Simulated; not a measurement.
Functionals compared on an hcp Mg slab with (0001) faces (9 atoms a cell, 9 planes), at the in-plane lattice given, in the program (plane waves, PAW). The structure was relaxed with PBE; the other rows are single points on it. Cutoff 420 eV (500 eV for r2SCAN).

End structure:

```xyz
9
Lattice="3.2090 0.0000 0.0000 -1.6045 2.7791 0.0000 0.0000 0.0000 40.5000" Properties=species:S:1:pos:R:3 pbc="T T T"
Mg     0.0000     1.8527     8.1063
Mg     1.6045     0.9264    10.7189
Mg     0.0000     1.8527    13.2940
Mg     1.6045     0.9264    15.8572
Mg     0.0000     1.8527    18.4200
Mg     1.6045     0.9264    20.9828
Mg     0.0000     1.8527    23.5460
Mg     1.6045     0.9264    26.1211
Mg     0.0000     1.8527    28.7337
```

Set-up: 9 atoms; mesh 12x12x1; 0.1 eV smearing; dipole correction on; all atoms relaxed; symmetry of the start imposed; no spin, no spin-orbit, no U. These notes are the PBE run's.

```json
[
 {"functional": "PBE", "work function of the top face (eV)": "3.68", "rough cost of the single point": "–"},
 {"functional": "r2SCAN", "work function of the top face (eV)": "…", "rough cost of the single point": "around 60 core-seconds (rough)"}
]
```

Fill in the missing entries.


- r2SCAN, work function of the top face (eV): 3.77

The program is a quantum-chemistry and plane-wave code.
